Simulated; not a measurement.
Start of a relaxation of zinc-blende GaAs (1 1 1) on zinc-blende BAs (1 1 1) (film strained to the substrate, faces as cut), prepared with a machine-learned potential:

```xyz
64
Lattice="6.8016 0.0000 -0.0216 3.4008 5.8904 0.0012 3.8791 2.5088 28.8483" Properties=species:S:1:pos:R:3 pbc="T T T"
As     5.5081     1.8452     1.4237
As     1.2899     1.3442     1.4531
As     6.3048     4.2679     1.4416
As     3.7523     4.8299     1.4609
As     5.0995     5.4980     4.2541
As     8.4611     5.5056     4.1461
As     3.3774     2.5712     4.1501
As     6.7934     2.5411     4.2410
As     8.5020     3.5255     6.9794
As     5.0974     3.5208     6.9987
As     6.8020     0.5696     6.9988
As     3.4085     0.5895     6.9862
As     5.1177     1.5567     9.8062
As     8.5134     1.5371     9.7968
As     6.8004     4.5026     9.7685
As    10.2030     4.4746     9.8067
As     5.0496     5.4451    12.6700
As     8.5127     5.4747    12.5526
As     3.4190     2.4674    12.6900
As     6.8690     2.5705    12.5828
B      1.6675     1.5547     3.4859
B      5.0881     1.5985     3.4512
B      3.3820     4.5682     3.4778
B      6.7575     4.4842     3.4677
B      8.5026     5.4939     6.2533
B      5.1067     5.4896     6.3298
B      6.7991     2.5352     6.3182
B      3.4007     2.5535     6.2535
B      5.0957     3.5139     9.0881
B      8.5066     3.5059     9.0780
B      6.8169     6.4746     9.0814
B     10.2084     6.4415     9.0948
B      8.5309     1.5140    11.8916
B      5.1346     1.5563    11.9067
B     10.1887     4.4405    11.9026
B      6.7915     4.5314    11.8474
B      7.9524     6.9368    15.5355
B      4.8084     5.3586    14.9093
B      7.1120     2.9207    14.6350
B      3.4567     2.1668    14.7810
As     4.7291     5.3994    16.9803
As     8.1482     6.1661    17.3457
As     8.7335     2.9993    15.8031
As     6.3639     7.3693    20.6745
As     6.3397     3.3531    20.6092
As     9.6874     5.4007    20.7143
As     4.0973     3.3377    24.1285
As     7.4551     5.2913    24.1298
As    10.8851     7.2763    24.0972
As    12.0629     5.2859    27.6855
As     8.6925     7.2608    27.5558
As     8.6485     3.3295    27.6213
Ga    10.0781     6.7758    15.2873
Ga     5.0935     3.2893    15.4933
Ga     6.9573     5.1653    14.8613
Ga     8.6293     3.4361    19.7477
Ga     5.1781     5.3802    19.9179
Ga     8.5823     7.3487    19.5700
Ga     9.7300     5.3048    23.2145
Ga     6.3535     7.2699    23.1851
Ga     6.3431     3.3395    23.1286
Ga    10.9726     7.2389    26.5538
Ga    10.9137     3.3681    26.5642
Ga     7.4943     5.2761    26.5920
```

The numbers are results of PBE (plane waves to 420 eV, PAW), not measurements. No spin–orbit coupling; the runs are not spin-polarised. Its k-point mesh 4×4×1, Fermi–Dirac width 0.05 eV.

Held fixed: cell quantities a, b, gamma; free forces relaxed under 0.04 eV/Å.

What does it relax into, and how much energy is released?

The energy falls by 2.773 eV, and the end has space group P1.

```xyz
64
Lattice="6.7993 0.0007 -0.1784 3.4001 5.8906 -0.0500 3.2112 2.6436 28.3359" Properties=species:S:1:pos:R:3 pbc="T T T"
As     5.4714     1.7720     1.1188
As     1.0089     1.0055     1.3110
As     5.9708     4.1704     1.2005
As     3.5234     4.5807     1.2788
As     4.8234     5.2673     4.0910
As     8.2219     5.2686     3.7923
As     3.1189     2.3235     3.8957
As     6.5245     2.3193     3.9783
As     8.3004     3.2889     6.6071
As     4.8755     3.2699     6.7466
As     6.5840     0.3286     6.7150
As     3.2099     0.3548     6.7653
As     4.9790     1.3114     9.5515
As     8.3729     1.3237     9.4138
As     6.6471     4.2463     9.4217
As    10.0592     4.2125     9.4032
As     5.0082     5.2385    12.2302
As     8.4221     5.1833    12.1585
As     3.3778     2.1946    12.4803
As     6.7782     2.3275    12.2880
B      1.3610     1.3114     3.3846
B      4.8367     1.3636     3.1957
B      3.1523     4.3188     3.3209
B      6.4543     4.2682     3.2760
B      8.2739     5.2662     5.9259
B      4.8833     5.2544     6.1448
B      6.5630     2.2943     6.0452
B      3.1793     2.2996     6.0210
B      4.9323     3.2517     8.8126
B      8.3444     3.2750     8.6971
B      6.6640     6.2344     8.8056
B     10.0449     6.2039     8.7575
B      8.4358     1.3281    11.5044
B      5.0524     1.2907    11.6467
B     10.0980     4.1579    11.4964
B      6.7048     4.2457    11.4754
B      7.8684     6.6517    15.4000
B      4.4969     5.1816    14.1774
B      7.0220     2.7286    14.3818
B      3.4836     1.8793    14.6156
As     4.9434     5.6376    17.0272
As     7.3556     6.2277    17.3649
As     8.6653     2.3941    15.6011
As     5.5111     8.1783    20.1941
As     5.5425     4.0979    20.1685
As     9.0326     6.1874    20.3650
As     3.4411     4.1338    23.6685
As     6.7908     6.1008    23.5688
As    10.2745     8.1250    23.6291
As    11.4499     6.0321    27.1255
As     8.0142     8.0446    26.8100
As     8.0535     4.1327    26.9547
Ga     9.9728     6.4857    14.9218
Ga     5.1002     3.4284    15.1098
Ga     7.5984     4.8051    14.4648
Ga     7.8124     4.3881    19.2957
Ga     4.4003     6.1362    19.4321
Ga     7.7493     7.9569    19.2856
Ga     9.1041     6.1589    22.8162
Ga     5.6479     8.1050    22.7062
Ga     5.6773     4.1144    22.6807
Ga    10.3310     7.9276    26.1314
Ga    10.3471     4.2127    25.9635
Ga     6.7503     6.1117    26.0865
```
